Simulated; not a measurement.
A structure of (K,Li)NbO3 alloy cell KLiNb2O6 (perovskite start) off equilibrium:

```xyz
20
Lattice="3.9821 3.9567 0.0296 -3.9742 3.9487 -0.0557 0.0862 -0.0251 8.4510" Properties=species:S:1:pos:R:3 pbc="T T T"
K      0.0401     0.0117    -0.1192
Li    -0.0180     0.5656     3.5321
K      0.0115     3.9322    -0.1347
Li    -0.5443     3.8594     3.5172
Nb     1.9950     2.0638     2.1013
Nb     2.1494     1.9335     6.1656
Nb    -2.0893     1.9675     2.0609
Nb    -1.8156     1.9289     6.1242
O      2.0747     1.9619     0.2554
O      2.0511     1.8439     4.3276
O     -1.9958     1.9622     0.2162
O     -1.6640     1.9427     4.2760
O     -2.2523     3.9083     2.3545
O     -1.8673     3.9016     6.4462
O      2.4445     3.9424     2.3446
O      2.1036     3.9098     6.4698
O      0.0716     2.2553     2.3079
O      0.1223     1.9285     6.5017
O      0.0399     5.4902     2.3583
O      0.1330     5.8870     6.3723
```

Level of theory: PBE (plane waves to 420 eV, PAW). Spin–orbit coupling is left out; the runs are not spin-polarised. Its k-point mesh 4×4×3, Fermi–Dirac width 0.01 eV.

Question: What forces act on the atoms (eV/Å, in the order given), and what is the pressure?

Answer: 
```
atom      Fx      Fy      Fz
----  ------  ------  ------
K1    -0.035   0.011   0.037
Li2   -0.012   0.023   0.015
K3     0.002   0.011   0.032
Li4   -0.017   0.073   0.006
Nb5   -0.103   0.142  -0.412
Nb6   -0.012  -0.046  -0.394
Nb7   -0.197   0.085  -0.427
Nb8    0.164   0.042  -0.358
O9    -0.038   0.089   0.828
O10    0.003   0.028   0.470
O11   -0.070  -0.029   0.835
O12   -0.095   0.018   0.459
O13    0.000  -0.210  -0.125
O14    0.041  -0.046  -0.172
O15   -0.059  -0.171  -0.095
O16    0.040  -0.022  -0.181
O17    0.278   0.009  -0.102
O18   -0.075  -0.020  -0.154
O19    0.266   0.022  -0.119
O20   -0.082  -0.008  -0.145
```

Pressure: -3.81 GPa.
